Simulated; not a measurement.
# Ta, response to strain

The reference is Ta in the bcc (W type) structure (space group Im-3m, No. 229; a = 3.282 Å; relaxed with 0.1 eV smearing). Axes: x, y, z lie along the cube axes.

Strains are applied to the cell and any free atomic positions relax.

The values are results of PBEsol, PAW, 420 eV (no spin-orbit coupling), not measurements.

Notes on the quantities. energy relative to the base: free energy F; pressure: mean of the normal stresses, compression positive.

| change | energy relative to the base | pressure | shortest interatomic distance |
|---|---|---|---|
| base | 0 meV/atom | 0.0 GPa | 2.843 Å |
| tensor shear ε_xy = +1.14 % | +2.1 meV/atom | 0.1 GPa | 2.821 Å |
| tensor shear ε_xy = +0.29 % | +0.1 meV/atom | 0.0 GPa | (withheld) |
| tensor shear ε_xy = +0.57 % | +0.5 meV/atom | 0.0 GPa | 2.832 Å |
| tensor shear ε_xy = +1.43 % | +3.3 meV/atom | 0.1 GPa | 2.816 Å |
| tensor shear ε_xy = +0.86 % | +1.2 meV/atom | 0.0 GPa | 2.826 Å |
| tensor shear ε_xy = +1.71 % | +4.7 meV/atom | 0.1 GPa | 2.810 Å |
| tensor shear ε_xy = +2.00 % | +6.5 meV/atom | 0.2 GPa | 2.805 Å |

Question: What belongs in the blanks?

Answer: 
- tensor shear ε_xy = +0.29 %, shortest interatomic distance: 2.837 Å

No phonon test of stability was made. The final runs are not spin-polarised.
